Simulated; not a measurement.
# A computed series for Ta4N5: pressure series

The reference is Ta$_{4}$N$_{5}$ (space group I4/m, No. 87; a cell from a computed database, its experimental status unchecked).

```
Ta4N5
1.0
   -3.41183     3.41183     2.12831
    3.41183    -3.41183     2.12831
    3.41183     3.41183    -2.12831
Ta N
4 5
Direct
  0.21556   0.60483   0.82040
  0.78444   0.39517   0.17960
  0.39517   0.21556   0.61073
  0.60483   0.78444   0.38927
  0.50000   0.50000   0.00000
  0.09176   0.30610   0.39786
  0.90824   0.69390   0.60214
  0.69390   0.09176   0.78566
  0.30610   0.90824   0.21434
```

Cell and atoms are relaxed at each pressure.

The values are results of PBEsol, without spin-orbit coupling, not measurements.

Notes on the quantities. enthalpy: H = E + PV relative to the base's energy.

```csv
change,lattice parameter a,enthalpy
base,6.824 Å,–
pressure −2 GPa,6.840 Å,-0.14 eV/atom
pressure −1 GPa,6.831 Å,-0.07 eV/atom
pressure 0.3 GPa,6.821 Å,+0.02 eV/atom
pressure 0.7 GPa,6.818 Å,+0.05 eV/atom
pressure 1.5 GPa,6.812 Å,+0.10 eV/atom
pressure 3 GPa,6.800 Å,+0.21 eV/atom
pressure 5 GPa,[?],+0.34 eV/atom
pressure 7.5 GPa,6.767 Å,+0.51 eV/atom
pressure 10 GPa,6.749 Å,+0.68 eV/atom
```

Problem. Complete the table.

Solution. 
- pressure 5 GPa, lattice parameter a: 6.785 Å

Load acts through the strain it causes; cell and atoms are relaxed under it. Stability against distortions was not tested. Competing high-pressure phases were not computed. The final runs are not spin-polarised. An odd electron count without spin: Ta4N5.
